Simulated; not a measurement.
Start from HgS in the zinc blende structure (space group F-43m, No. 216; a = 5.9916 Å).

Structures relaxed with PBE (PAW; 420 eV plane waves; no SOC).

Base:

Simulated powder pattern, Mo Kα, λ = 0.71073 Å (kinematic, ideal powder, no thermal factors, no anomalous dispersion; the 8 strongest lines at most, above 2 %, up to 2θ = 40°):

```tsv
2θ (°)	I/Imax (%)	hkl
11.79	100	(111)
13.63	35	(200)
19.31	57	(220)
22.69	57	(311)
29.97	25	(331)
30.76	17	(420)
33.78	23	(422)
35.90	19	(511)
```

It is then changed as follows: hydrostatic tension (pressure −1 GPa).

After the change:

Simulated powder pattern, Mo Kα, λ = 0.71073 Å (kinematic, ideal powder, no thermal factors, no anomalous dispersion; the 8 strongest lines at most, above 2 %, up to 2θ = 40°):

```
2θ (°)  I/Imax (%)    hkl
------  ----------  -----
11.71          100  (111)
13.53           35  (200)
19.18           57  (220)
22.53           57  (311)
29.75           26  (331)
30.54           17  (420)
33.54           23  (422)
35.64           20  (333)
```

The indices refer to the base's conventional cell; one index is shown for lines that coincide.

A case with no gap was solved on a k-mesh chosen for an insulator, which is coarse for it. Load acts through the strain it causes; cell and atoms are relaxed under it. Whether these cells are dynamically stable was not tested. The final runs are not spin-polarised.
